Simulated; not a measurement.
The parent structure is PtS$_{2}$ in the CdI2 type structure (space group P-3m1, No. 164; a = 3.5593 Å, c = 4.3847 Å; layered).

The other end (x = 1) is TeS$_{2}$ in the CdI2 type structure (space group P-3m1, No. 164; a hypothetical phase, not in the database extracts checked; layered): 22.09 Å³/atom, gap zero; this end may not be an ambient phase.

Computed with PBEsol-D3(BJ), no SOC. At this level the layers of PtS$_{2}$ relax much closer together than measured, so its c axis and volume are well too small, and the volume change is counted from this collapsed parent.

Before the change:

The volume per atom is 16.04 Å³.

One thing is altered: a fraction x = 0.25 of the Pt sites is given to Te, ordered in a cell of 12 atoms (starting symmetry P-3m1) and fully relaxed.

Starting cell:

```xyz
12
Lattice="-1.8340 -3.1765 0.0000 -1.8340 3.1765 0.0000 0.0000 0.0000 -18.0742" Properties=species:S:1:pos:R:3 pbc="T T T"
Pt     0.0000     0.0000     0.0000
Te     0.0000     0.0000   -13.5557
Pt     0.0000     0.0000    -9.0371
Pt     0.0000     0.0000    -4.5186
S     -1.8340     1.0588   -16.8489
S     -1.8340     1.0588   -12.3303
S     -1.8340     1.0588    -7.8118
S     -1.8340     1.0588    -3.2932
S     -1.8340    -1.0588   -14.7810
S     -1.8340    -1.0588   -10.2625
S     -1.8340    -1.0588    -5.7439
S     -1.8340    -1.0588    -1.2253
```

**Question.** What does the calculation give for the volume per atom, mean first-shell distances and mixing energy after the change?

**Answer.** The volume per atom grows by 1.435 Å³ to 17.47 Å³; the mean first-shell distances amounts to Pt–S 2.383 Å (end compound 2.374 Å), Te–S 2.633 Å (end compound 2.664 Å); the mixing energy is +0.02 eV/atom (to 0.01 eV only: unlike meshes or grids) (against an end that may be hypothetical).

Each cell is one ordered arrangement of few atoms, which overstates ordering effects compared with a random alloy. With Pt and Te present, leaving out spin-orbit coupling can change the band edges. Whether these cells are dynamically stable was not tested. The final runs are not spin-polarised. The zero or small gap of Pt3TeS8, PtS2 and TeS2 can change with the level of theory.
